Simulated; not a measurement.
# PbTe with two functionals, 5 layers

The reference is PbTe in the rock salt structure (space group Fm-3m, No. 225; a = 6.569 Å). Axes: x, y, z lie along the cube axes.

(Cell as relaxed with PBE.)

Levels (PAW, earlier PAW set): PBE (420 eV, no spin-orbit coupling); PBEsol (420 eV, no SOC).

Each level relaxes its own structure.

| base | PBE | PBEsol |
|---|---|---|
| volume per atom | 35.44 Å³ | 33.42 Å³ |
| lattice parameter a | 6.569 Å | 6.442 Å |
| band gap | 0.83 eV | 0.65 eV |

It is then changed as follows: a free-standing slab of 5 layers (10 atoms, 2 a layer) is cut normal to the z axis, with 15 Å of vacuum and the in-plane cell held at bulk.

| quantity | PBE | PBEsol |
|---|---|---|
| band gap | 0.91 eV | ? |
| shift of the gap caused by the change | +0.08 eV | ? |
| shortest interatomic distance | 3.089 Å | ? |
| excess energy per area of both faces (slab less bulk energy over the cell's area: twice a surface energy) | 0.34 J/m² | ? |
| gap character | direct at X | ? |

**Question.** What does PBEsol give?

**Answer.** 
- band gap, PBEsol: 0.78 eV
- shift of the gap caused by the change, PBEsol: +0.13 eV
- shortest interatomic distance, PBEsol: 3.046 Å
- excess energy per area of both faces (slab less bulk energy over the cell's area: twice a surface energy), PBEsol: 0.49 J/m²
- gap character, PBEsol: direct at X

PBE's band gap lies 0.13 eV above PBEsol's; PBE's shift of the gap caused by the change lies 0.05 eV below PBEsol's; PBE's shortest interatomic distance lies 0.043 Å above PBEsol's (1.4 %); PBE's excess energy per area of both faces lies 0.15 J/m² below PBEsol's; the two agree on the gap character. Neither level is exact; PBEsol is the comparison here, not a measurement.

Slab and bulk use different k-meshes, which limits the precision of the excess energy. With Pb and Te present, leaving out spin-orbit coupling can change the band edges. No phonon test of stability was made. Labels are those of the standard path for the cell's own space group.
